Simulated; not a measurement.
The reference is AlN in the zinc blende structure (space group F-43m, No. 216; a = 4.403 Å). Axes: x, y, z lie along the cube axes.

(Cell as relaxed with PBE.)

Levels (PAW): PBE (420 eV, scalar-relativistic without spin-orbit coupling); PBEsol (420 eV, without spin-orbit coupling).

Each level relaxes its own structure.

| base | PBE | PBEsol |
|---|---|---|
| volume per atom | 10.67 Å³ | 10.49 Å³ |
| lattice parameter a | 4.403 Å | 4.378 Å |
| band gap | 3.31 eV | 3.19 eV |

It is then changed as follows: tensile biaxial strain of 1.21 % in the plane normal to [001], as in epitaxy on a mismatched substrate; the out-of-plane cell vector and the atoms relax.

| quantity | PBE | PBEsol |
|---|---|---|
| valley order (the lowest conduction-band minima on the path, energy above the VBM, named in the base's zone) | X along [001] 3.17 eV; X along [100] 3.28 eV; Γ 3.81 eV | … |
| ratio −ε⊥/ε∥ | 1.09 | … |
| shift of the gap caused by the change | -0.14 eV | … |

Task: Given the PBE results, estimate those of PBEsol.

Result: 
- valley order (the lowest conduction-band minima on the path, energy above the VBM, named in the base's zone), PBEsol: X along [001] 3.05 eV; X along [100] 3.16 eV; Γ 3.90 eV
- ratio −ε⊥/ε∥, PBEsol: 1.14
- shift of the gap caused by the change, PBEsol: -0.15 eV

Both order the valleys alike; PBE's ratio −ε⊥/ε∥ lies 0.05 below PBEsol's. Neither level is exact; PBEsol is the comparison here, not a measurement.

No phonon test of stability was made. This is not the structure that AlN has at room temperature and ambient pressure.
